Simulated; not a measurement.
Structure of 4H silicon carbide, C vacancy (periodic cell): The frame is taken from a snapshot of dynamics held at 1300 K (mean kinetic temperature of the stretch 1320 K), run with the CHGNet potential and a short-range wall. The name is that of the starting crystal, which the dynamics can distort; the cell is held at a set size, which can lie a per cent or two off the relaxed lattice, and any defect was built in by hand and is neutral. The stretch lasted under a few ps.

```xyz
95
Lattice="9.2017 0.0000 0.0000 0.0000 10.6252 0.0000 0.0000 0.0000 10.0414" Properties=species:S:1:pos:R:3 pbc="T T T"
Si     0.2321     0.1120     5.0380
Si     8.9683    10.5540     0.0199
Si     1.5405     0.9672     7.6712
Si     9.1807     1.8910     2.4597
C      0.2039    10.4555     6.9001
C      0.0392    10.5140     1.9418
C      1.3603     0.7158     9.6032
C      0.0641     1.8346     4.3352
Si     1.5223     2.7844     5.1729
Si     1.5472     2.5394     0.1802
Si     9.0886     3.4549     7.6279
Si     1.4213     4.4080     2.4862
C      1.4545     2.6766     6.7815
C      1.5358     2.7222     2.0062
C      9.1842     3.4226     9.5008
C      1.5086     4.4503     4.4433
Si     8.9532     5.4026     4.9828
Si     9.0441     5.2187     0.0998
Si     1.3152     6.1746     7.7041
Si     0.0373     7.0650     2.3859
C      8.9147     5.3077     6.9228
C      9.1262     5.2241     1.9242
C      1.4095     6.0896     9.5451
C      9.1582     7.0279     4.2203
Si     1.5788     7.8811     4.4803
Si     1.3943     7.9369     0.1084
Si     0.1262     8.7672     7.5843
Si     1.7010     9.9158     2.5207
C      1.5528     7.9946     1.9547
C      9.0464     8.6184     9.4921
C      1.7160     9.6854     4.5455
Si     3.2811    10.4273     5.1727
Si     2.9645    10.5849     0.0412
Si     4.6440     0.8228     7.7005
Si     3.1986     1.7590     2.4671
C      3.1855     0.0257     7.0667
C      3.3251     0.0650     1.8861
C      4.6899     0.8262     9.4726
C      3.0593     1.8506     4.4512
Si     4.4281     2.8350     5.2164
Si     4.7343     2.5846     9.9965
Si     2.9132     3.5490     7.4391
Si     4.5335     4.3122     2.5117
C      4.4832     2.6684     6.9318
C      4.7343     2.5607     1.8818
C      3.0543     3.3352     9.4793
C      4.4727     4.6869     4.2919
Si     2.9499     5.4043     5.0283
Si     3.2396     5.1816     9.9983
Si     4.4859     6.3925     7.5067
Si     3.1359     7.1487     2.5403
C      2.8279     5.5404     7.0096
C      3.0731     5.0881     1.8011
C      4.5434     6.3049     9.4790
C      3.3159     7.1979     4.3523
Si     4.9100     8.0279     4.8157
Si     4.6125     7.9764     9.9542
Si     3.2785     8.8651     7.4710
Si     4.7305     9.6754     2.6503
C      4.7761     8.0638     6.8976
C      4.5814     8.0736     1.8231
C      2.9852     8.7532     9.3585
C      4.8246     9.7773     4.4693
Si     6.2979    10.6151     5.0344
Si     6.2953    10.6167     0.0684
Si     7.7028     0.7018     7.3579
Si     6.1771     1.7521     2.5930
C      6.2609    10.5187     6.8773
C      6.2388    10.5818     1.9377
C      7.6096     0.8602     9.4575
C      6.0584     1.9135     4.4896
Si     7.7252     2.7365     5.0354
Si     7.7420     2.6396     9.9237
Si     5.9223     3.7501     7.5209
Si     7.4933     4.5526     2.3640
C      7.4302     2.5918     7.0513
C      7.6373     2.5040     1.8113
C      6.2734     3.5525     9.3551
C      7.4002     4.4520     4.3400
Si     6.0102     5.4512     4.9684
Si     6.0357     5.2276     9.9945
Si     7.6760     6.4035     7.5626
Si     6.0831     7.0672     2.3337
C      6.1224     5.4436     6.9798
C      5.9306     5.3260     1.8790
C      7.6510     6.1063     9.3503
C      6.1725     7.1233     4.1468
Si     7.7765     7.9908     4.8702
Si     7.5868     7.8867     0.0275
Si     6.2120     8.8124     7.4082
Si     7.7581     9.6568     2.5944
C      7.7244     8.1104     6.8883
C      7.6064     7.8791     1.9429
C      6.1798     8.8277     9.4298
C      7.7657     9.7671     4.3227
```

These are PBE, scalar-relativistic without spin-orbit coupling (plane waves to 420 eV, PAW) values and carry that method's errors. Sampling: a 2×2×2 Γ-centred mesh; Fermi-Dirac width 0.01 eV; collinear spin, started from moments on atoms next to the defect (it ended at a net 0.3 μB; no other start was tried, so the spin state can be metastable).

Task: What static pressure (without the ions' kinetic part) does the frame have on this sampling and cutoff?

Result: 9.73 GPa

Task: What forces act on the atoms?

Result: 
```csv
atom,Fx,Fy,Fz
Si1,-1.34,-1.66,-0.75
Si2,2.66,-2.31,1.57
Si3,0.69,-2.05,-0.93
Si4,0.56,-2.96,1.27
C5,-0.79,3.04,0.30
C6,0.47,1.98,-0.71
C7,1.57,2.36,-1.62
C8,-0.55,0.59,1.76
Si9,0.33,-1.97,-9.10
Si10,-0.85,0.71,-1.30
Si11,-1.30,1.24,-1.38
Si12,2.68,0.94,1.64
C13,-1.41,-0.67,8.62
C14,0.77,-2.95,-1.63
C15,3.48,1.74,-0.97
C16,-2.15,1.97,-0.80
Si17,1.51,-2.99,0.95
Si18,2.21,0.00,-2.01
Si19,-2.37,1.42,-0.15
Si20,-1.91,-0.80,0.02
C21,3.39,-1.00,-0.90
C22,-0.51,1.81,-0.54
C23,1.20,-0.12,0.44
C24,1.61,0.93,1.22
Si25,1.27,1.07,2.10
Si26,2.25,-1.30,-2.02
Si27,0.09,-2.55,0.66
Si28,-0.78,-1.34,0.52
C29,0.70,0.60,0.58
C30,2.21,4.39,-1.18
C31,-0.84,0.96,-2.26
Si32,-1.60,3.74,0.18
Si33,2.59,-1.19,-0.76
Si34,1.77,0.97,-2.40
Si35,-1.22,1.63,2.87
C36,-1.37,0.37,-1.17
C37,-2.63,-1.75,0.35
C38,-0.72,-0.61,1.04
C39,0.02,-1.34,-0.05
Si40,2.30,-1.23,-5.35
Si41,-0.63,0.18,0.79
Si42,1.12,1.03,2.95
Si43,0.03,0.20,-0.10
C44,0.29,1.05,2.97
C45,-1.10,1.56,-0.91
C46,0.90,1.40,-1.91
C47,0.16,-2.75,3.26
Si48,0.67,1.15,0.40
Si49,-4.68,0.23,0.88
Si50,0.74,-2.19,0.77
Si51,0.53,-2.43,-2.39
C52,2.74,-1.75,-2.07
C53,-1.36,2.91,0.84
C54,1.16,-3.27,-2.39
C55,-2.93,-0.88,0.33
Si56,-3.88,0.24,4.03
Si57,-0.87,2.77,1.68
Si58,-2.59,0.27,0.82
Si59,0.52,2.42,-2.80
C60,-1.89,-1.88,-2.90
C61,0.23,-1.57,-0.07
C62,0.00,0.78,0.90
C63,-1.33,-0.54,-0.77
Si64,-0.14,3.03,-0.15
Si65,-4.40,-2.17,0.78
Si66,1.47,2.63,3.15
Si67,0.18,-1.10,0.74
C68,-2.99,0.81,-0.33
C69,0.06,-0.35,0.69
C70,1.80,1.22,-3.22
C71,1.22,-1.43,-0.06
Si72,-2.48,-1.01,0.61
Si73,-2.94,-2.28,2.42
Si74,2.11,-3.07,0.08
Si75,0.41,-3.35,2.69
C76,2.95,0.34,-2.12
C77,-0.13,3.66,-0.65
C78,-3.26,-0.37,0.34
C79,2.79,0.69,-0.45
Si80,0.05,-0.78,0.98
Si81,1.14,2.14,0.21
Si82,-1.62,-1.79,-0.39
Si83,-1.12,0.20,0.77
C84,-2.10,1.59,-2.12
C85,1.32,-0.39,-2.29
C86,-1.68,0.83,2.79
C87,3.21,-1.01,2.10
Si88,-1.58,0.89,1.58
Si89,-0.99,-1.48,0.64
Si90,1.16,2.00,3.80
Si91,-0.83,0.84,-3.00
C92,1.65,-2.16,-2.38
C93,2.19,0.78,-1.95
C94,-0.82,0.39,-1.23
C95,1.54,0.13,3.50
```
(forces in eV/Å)
